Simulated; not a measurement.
Seebeck coefficient (μV/K, mean over directions) of p-type PbI2 (R-3m) against carrier density, PBEsol+D3BJ with spin-orbit coupling, rigid bands. Computed gap 1.18 eV; densities at which minority carriers matter at this gap, or further valleys turn the trend, are left out. Conductivity mass 0.41 mₑ (harmonic mean over directions), N_v = 6.0e18 cm⁻³ at 300 K.

| hole density | 300 K | 500 K |
|---|---|---|
| 1e16 cm⁻³ | 762 | 841 |
| 1e17 cm⁻³ | 564 | 643 |
| 1e18 cm⁻³ | 367 | 445 |
| 3e18 cm⁻³ | 276 | ? |
| 1e19 cm⁻³ | 182 | 254 |
| 3e19 cm⁻³ | 112 | 175 |
| 1e20 cm⁻³ | 63 | ? |
| 3e20 cm⁻³ | 55 | 109 |

Q: Some entries are withheld; supply them.

A: 
- 3e18 cm⁻³, 500 K: 352
- 1e20 cm⁻³, 500 K: 116

Rigid bands with a gap fixed in temperature, one relaxation time for all states, no polarons or phonon drag, and whether or not such doping can be reached. Geometry: cell and atoms relaxed with PBEsol+D3(BJ).

Formula and space group known from diffraction (Crystallography Open Database), not checked to be the room-temperature form: PbI2 (R-3m). PBEsol with a dispersion correction tends to overbind, so the cell can be several per cent short, in bad cases over ten, which usually narrows a gap: PbI2 (R-3m).
